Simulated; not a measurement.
Base system: ZnS in the zinc blende structure (space group F-43m, No. 216; a = 5.3567 Å).

One thing is altered: a hydrostatic pressure of 0.9 GPa.

Levels (PAW): PBEsol (420 eV, no SOC); r2SCAN (500 eV, no spin-orbit coupling); HSE06 (420 eV, without spin-orbit coupling).

At the geometry relaxed with PBEsol, these levels gave the following band gaps, in shuffled order: (a) 3.51 eV, (b) 2.13 eV, (c) 2.84 eV.

Problem. Match each gap to its level.

Solution. (a) HSE06; (b) PBEsol; (c) r2SCAN.

Single points use the geometry relaxed with PBEsol. Load acts through the strain it causes; cell and atoms are relaxed under it. Stability against distortions was not tested.
